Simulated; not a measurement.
The reference is BaZrO$_{3}$ in the cubic perovskite structure (space group Pm-3m, No. 221).

```yaml
crystal:
  lattice:
    - [4.22716, 0.00000, 0.00000]
    - [0.00000, 4.22716, 0.00000]
    - [0.00000, 0.00000, 4.22716]
  atoms:
    - { symbol: Ba, position: [0.00000, 0.00000, 0.00000] }
    - { symbol: Zr, position: [0.50000, 0.50000, 0.50000] }
    - { symbol: O, position: [0.50000, 0.00000, 0.50000] }
    - { symbol: O, position: [0.00000, 0.50000, 0.50000] }
    - { symbol: O, position: [0.50000, 0.50000, 0.00000] }
```

Cartesian axes are those of the cell as printed.

Method: PBE (plane waves to 420 eV, PAW, no SOC).

Base values:

| Property | Result |
|---|---|
| Smallest direct gap | 3.40 eV |
| Pressure | 0.01 GPa |

Modification: the cell is stretched by 1.80 % along z with no lateral relaxation; the atoms relax in the strained cell.

Q: Predict the new smallest direct gap.

A: The smallest direct gap shrinks by 0.058 eV (3.40 eV → 3.35 eV).

Q: Predict the new pressure.

A: The pressure (mean of the normal stresses, compression positive) shrinks by 2.49 GPa (0.01 GPa → -2.48 GPa).

Stability against distortions was not tested.

The program is a first-principles code.
